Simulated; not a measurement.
Consider a 40-atom cell of (Ga,Al)2O3 started in the beta-gallia structure, site fractions Ga 0.625, Al 0.375, short-range order -0.27 in the first shell of the mixed sites (0 is random, a negative value favours unlike neighbours), space group P1 at the end. Its start:

```xyz
40
Lattice="-0.0003 -6.0522 -0.0001 11.8963 0.0005 -2.9268 -0.0011 0.0001 5.8005" Properties=species:S:1:pos:R:3 pbc="T T T"
Ga     1.0811    -0.0285     4.3618
Ga     1.0899    -3.0001     4.3496
Ga     7.0008    -1.5262     2.8690
Al     7.0001    -4.5261     2.8789
Al    10.8280    -0.0267    -1.4689
Ga    10.8350    -2.9985    -1.4733
Ga     4.8504    -1.5252    -0.0127
Al     4.8471    -4.5240    -0.0167
Ga     7.8190     0.0114    -0.1136
Ga     7.8272    -3.0368    -0.1088
Al     1.8951    -1.5136     1.4052
Ga     1.8710    -4.5422     1.3407
Ga     4.0773     0.0134     3.0031
Al     4.0651    -3.0346     2.9353
Al    10.0009    -1.5038     1.4886
Ga    10.0166    -4.5480     1.5648
O      1.9809    -0.0624     0.1742
O      1.9230    -2.9649     0.1939
O      7.8748    -1.5142    -1.3104
O      7.8724    -4.5368    -1.3672
O     10.0064    -0.0661     2.7438
O      9.9552    -2.9647     2.7045
O      4.0254    -1.5704     4.1390
O      4.0224    -4.4748     4.1965
O      2.0630    -0.0458     2.7441
O      2.0947    -2.9841     2.7584
O      8.0497    -1.4966     1.3135
O      7.9867    -4.5483     1.3532
O      9.8713    -0.0469     0.0822
O      9.8462    -2.9798     0.1351
O      3.8612    -1.5696     1.5857
O      3.9132    -4.4808     1.5467
O      5.8393     0.0513     0.0207
O      5.8757    -3.0768     0.0398
O     11.8958    -1.4589    -1.4273
O     11.8103    -4.5888    -1.4478
O      6.0150     0.0491     2.8405
O      5.9673    -3.0766     2.8415
O     -0.0175    -1.5161     4.2962
O      0.0618    -4.5386     4.3109
```

The mixing enthalpy is taken against the end members in the beta-gallia type (which need not be the stable form of Al2O3), relaxed in the same cell and mesh.

These are PBE (plane waves to 420 eV, PAW) values and carry that method's errors. Spin–orbit coupling is left out; PBE gaps are too small against experiment. Its k-point mesh 4×2×4, Fermi–Dirac width 0.01 eV.

| end member | weight | volume per atom (Å³) |
|---|---|---|
| Ga2O3 | 0.625 | 10.97 |
| Al2O3 | 0.375 | 9.65 |

### Question
Predict the alloy's volume, bond lengths, mixing enthalpy and gap.

### Answer
volume per atom: 10.46 Å³
Ga–O bonds: 1.960 Å on average, from 1.844 to 2.145 (50)
Al–O bonds: 1.888 Å on average, from 1.773 to 2.039 (30)
mixing enthalpy per site of the mixed sublattice: 15 meV
departure of the mean lattice parameter from Vegard's line: under 0.15 %, inside the noise of the relaxations
PBE gap over the mesh and listed points off it: 2.76 eV
